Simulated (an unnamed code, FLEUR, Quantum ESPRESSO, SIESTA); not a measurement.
## GaN (P6_3mc, 4 atoms in the cell) computed with different codes at matched settings

Self-consistent single point.

```
GaN
1.0
    3.19720     0.00000     0.00000
   -1.59860     2.76886     0.00000
    0.00000     0.00000     5.20700
Ga N
2 2
Direct
  0.66667   0.33333   0.59120
  0.33333   0.66667   0.09120
  0.66667   0.33333   0.96880
  0.33333   0.66667   0.46880
```

Shared settings, as the unnamed code writes them: kpoints.mp_grid.grid = 6 6 4; magnetization.spin_orbit = true; scf.occupations.method = fermi_dirac; scf.occupations.width = 0.0037 Ry. Potentials and cutoffs stand in the table.

```csv
code,model,pressure (GPa),largest force (eV/Å),gap on the mesh (eV),cutoff
FLEUR,"PBE, all-electron FLAPW (FLEUR), scalar-relativistic valence with spin-orbit coupling in second variation",–,–,1.825,Kmax 4.7 1/bohr
SIESTA,"GGA PBE with spin-orbit coupling, numerical atomic orbitals TZP, PseudoDojo PBE fully relativistic norm-conserving potentials (rewritten from UPF to PSML)",–,0.075,1.868,grid 350 Ry
unnamed code,"PBE with spin-orbit coupling, default PAW files",3.59,0.052,1.846,default
Quantum ESPRESSO,"PBE, spin-orbit coupling, PseudoDojo fully relativistic norm-conserving (PBE) pseudopotentials",3.88,0.053,1.886,85 Ry
```

Size of the force on each atom (eV/Å): Sizes of forces hide their directions.

```tsv
code	Ga1	Ga2	N3	N4
SIESTA	0.075	0.075	0.073	0.073
unnamed code	0.052	0.052	0.052	0.052
Quantum ESPRESSO	0.053	0.053	0.053	0.053
```

A dash marks a value that a program does not give, or that is left out as unsure.

Gaps are read on the mesh.

The spread over the programs that give each value: largest force within 0.023 eV/Å; gap on the mesh within 0.061 eV.

SIESTA uses small atom-centred bases, whose incompleteness enters pressures, forces and empty levels differently from a plane-wave cutoff. FLEUR treats all electrons, but the usual bases taken here (sphere radii, linearisation, local orbitals, empty states) were not tested for convergence, so the values are no reference for the others.

The starting cell comes from a database of published, mostly measured structures (it also holds non-ambient and calculated ones), without a prior relaxation at this level.

Keys are those of the unnamed code.
